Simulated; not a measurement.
Relaxed 32-atom cells of Cd(S,Se) in the wurtzite type, of low symmetry and near-random order, with the end members in the same type and cell. Here −b is the interaction parameter Ω of a regular solution. Left out are ordered and sheared cells and those that changed their type; one cell stands for each fraction.

All values below come from PBE (plane waves to 420 eV, PAW). Spin–orbit coupling is left out; PBE gaps are too small against experiment.

```
cell        fraction of Se  mixing enthalpy (meV a mixed site)
----------  --------------  ----------------------------------
CdS                      0                                   0
Cd8S7Se             0.1250                                   5
Cd4S3Se             0.2500                                  10
Cd8S5Se3            0.3750                                  12
Cd2SSe              0.5000                                  12
Cd8S3Se5            0.6250                                  11
Cd16S3Se13          0.8125                            withheld
CdSe                     1                                   0
```

Q: Fit y = y0 + (y1 − y0) x − b x (1 − x), with y0 and y1 the end rows to the rows shown by least squares, with x the second column and y the third, and predict the withheld row.

A: The fit gives b = -49, with a root-mean-square miss of 0.4 on the rows shown. At x = 0.8125 it predicts 7; the run gives 7, a miss of 0.
